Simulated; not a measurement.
Starting geometry of a relaxation of a model of amorphous Si26O58 on silicon (111), as a relaxation without the moments of this run left it. It is a model cell: composition and starting density were chosen by hand.

```
CELL_PARAMETERS angstrom
      7.73575     0.00000     0.00000
      0.00000    13.39871     0.00000
      0.00000     0.00000    23.11806
ATOMIC_POSITIONS crystal
  Si 0.26027 0.09412 0.01602
  Si 0.00752 0.35664 0.02522
  Si 0.27250 0.60303 0.02196
  Si 0.99531 0.85104 0.00838
  Si 0.73965 0.10628 0.00902
  Si 0.49448 0.33548 0.01531
  Si 0.76103 0.58563 0.02467
  Si 0.49713 0.83333 0.01239
  Si 0.99341 0.01861 0.04057
  Si 0.25044 0.26033 0.05664
  Si 0.02175 0.51778 0.06144
  Si 0.23990 0.76920 0.05173
  Si 0.51074 0.00491 0.04287
  Si 0.75302 0.26609 0.04981
  Si 0.50461 0.50408 0.05449
  Si 0.75716 0.75875 0.04757
  Si 0.00515 0.01989 0.14364
  Si 0.26092 0.26348 0.16094
  Si 0.01372 0.50136 0.16340
  Si 0.23414 0.76399 0.15148
  Si 0.51526 0.00384 0.14539
  Si 0.74531 0.25942 0.14909
  Si 0.50514 0.51079 0.15749
  Si 0.76032 0.75994 0.15154
  Si 0.99717 0.18340 0.18449
  Si 0.26932 0.43061 0.20288
  Si 0.93797 0.64877 0.20901
  Si 0.25277 0.93277 0.17605
  Si 0.50862 0.16641 0.18587
  Si 0.74663 0.41789 0.19097
  Si 0.48926 0.68414 0.18253
  Si 0.77131 0.92905 0.18318
  Si 0.95510 0.22379 0.28432
  Si 0.29997 0.46818 0.30819
  Si 0.05958 0.72825 0.32712
  Si 0.28171 0.95525 0.27501
  Si 0.56539 0.18525 0.28658
  Si 0.72018 0.33782 0.28349
  Si 0.50130 0.72347 0.28202
  Si 0.79059 0.93912 0.28519
  Si 0.34162 0.13071 0.34843
  Si 0.17904 0.31272 0.32538
  Si 0.31346 0.64680 0.34661
  Si 0.05504 0.89726 0.33053
  Si 0.79903 0.09414 0.32911
  Si 0.57343 0.43134 0.35199
  Si 0.72735 0.63071 0.31839
  Si 0.52374 0.88204 0.32120
  Si 0.13400 0.11965 0.89639
  Si 0.95605 0.46365 0.79982
  Si 0.92566 0.18563 0.54402
  Si 0.95978 0.32476 0.89951
  Si 0.18526 0.57290 0.51671
  Si 0.75931 0.60118 0.88807
  Si 0.01908 0.01719 0.64074
  Si 0.21005 0.83743 0.64689
  Si 0.31713 0.26852 0.55936
  Si 0.30791 0.62516 0.63762
  Si 0.40245 0.69650 0.90803
  Si 0.60613 0.22914 0.90503
  Si 0.79295 0.59196 0.51918
  Si 0.00562 0.67375 0.71288
  Si 0.72618 0.80976 0.50055
  Si 0.68538 0.64705 0.65047
  Si 0.81924 0.84142 0.63384
  Si 0.48542 0.43788 0.48097
  Si 0.84586 0.03028 0.46538
  Si 0.38358 0.14623 0.79812
  Si 0.51683 0.18697 0.67529
  Si 0.05535 0.74316 0.84487
  Si 0.35391 0.75571 0.46342
  Si 0.32880 0.00678 0.71131
  Si 0.91601 0.91681 0.90997
  Si 0.18734 0.96061 0.41443
  O  0.13514 0.92646 0.60666
  O  0.00765 0.85940 0.85346
  O  0.00085 0.39383 0.95575
  O  0.00769 0.78071 0.66632
  O  0.98301 0.54002 0.51147
  O  0.51781 0.78601 0.50472
  O  0.75509 0.56077 0.95392
  O  0.80039 0.51394 0.84083
  O  0.23940 0.07819 0.29292
  O  0.31265 0.61245 0.95020
  O  0.44581 0.34571 0.52695
  O  0.39732 0.02701 0.77713
  O  0.68778 0.13424 0.94054
  O  0.17457 0.61355 0.69174
  O  0.04318 0.37653 0.84161
  O  0.02175 0.71651 0.77638
  O  0.33965 0.04687 0.40069
  O  0.06393 0.70956 0.25549
  O  0.87931 0.68596 0.35584
  O  0.24941 0.55550 0.58410
  O  0.53612 0.38946 0.41869
  O  0.66956 0.76956 0.65980
  O  0.30270 0.49958 0.47639
  O  0.30669 0.74348 0.61786
  O  0.49938 0.59530 0.66080
  O  0.83896 0.95399 0.65731
  O  0.21271 0.69034 0.50122
  O  0.25778 0.72251 0.85849
  O  0.45267 0.06212 0.66485
  O  0.39719 0.21040 0.73868
  O  0.46407 0.79771 0.94289
  O  0.03874 0.21887 0.91972
  O  0.52347 0.18350 0.84613
  O  0.81209 0.83406 0.56490
  O  0.98495 0.10902 0.59910
  O  0.99746 0.02845 0.89898
  O  0.47751 0.29980 0.94513
  O  0.75724 0.30684 0.88494
  O  0.24801 0.23301 0.37570
  O  0.40442 0.67961 0.41025
  O  0.19700 0.14697 0.83150
  O  0.77138 0.90590 0.46118
  O  0.12366 0.04149 0.70020
  O  0.78860 0.08071 0.40034
  O  0.28764 0.09685 0.94343
  O  0.76458 0.61850 0.58807
  O  0.82742 0.61518 0.69954
  O  0.31846 0.88228 0.70063
  O  0.81399 0.58602 0.25824
  O  0.57197 0.65246 0.87369
  O  0.14589 0.23199 0.52793
  O  0.92271 0.67886 0.88435
  O  0.26923 0.86037 0.44429
  O  0.80084 0.69747 0.48366
  O  0.36430 0.24134 0.62334
  O  0.67316 0.53838 0.36167
  O  0.05978 0.01226 0.46139
  O  0.64023 0.51239 0.50284
```

Calculation: PBE, scalar-relativistic without spin-orbit coupling (plane waves to 420 eV, PAW). Sampling: a 2×1×1 Γ-centred mesh; Fermi-Dirac width 0.01 eV; collinear spin, started from moments on atoms (at the end a net moment of 1.0 μB; as the cell holds an even number of electrons, this odd moment means partly filled bands, and a denser mesh may change it and the small shifts that follow from it). The cell may change along c alone.

Neighbours within Si-Si 2.60 Å, Si-O 2.00 Å, O-O 1.58 Å count as bonded. Two cations that share two anions don't count as bonded, nor two that share one unless they lie closer than Si-Si 2.38 Å.

Task: What does the relaxation do?

Result: The energy falls by less than 1 meV/atom in 7 steps, and the largest force component goes from 0.57 to 0.028 eV/Å. The calculation finished and met its thresholds. The volume changes by +0.1 %, to 2398.6 Å³ (the energy change holds a step of up to some meV/atom where a fresh plane-wave basis is taken at the new cell). Stress components of up to 1.0 GPa stay. Mean coordination at one set of cut-offs (Si counts both Si and O neighbours; crystal and film together): Si 3.85 to 3.85, O 2.02 to 2.02.

Task: Which 12 atoms move most, and how (Å, apart from the cell's own change and a common shift)?

Result: 
```csv
atom,dx,dy,dz
Si73,0.11,-0.04,0.04
Si48,-0.01,0.00,0.06
O76,0.03,-0.02,0.01
O110,0.02,-0.02,0.03
Si70,0.02,-0.03,-0.01
Si4,-0.01,0.01,0.03
O126,0.02,-0.02,-0.01
O102,0.02,-0.02,-0.01
O125,0.03,-0.01,0.00
O129,0.02,0.02,0.01
Si40,-0.02,-0.01,0.01
Si9,-0.01,0.02,0.02
```
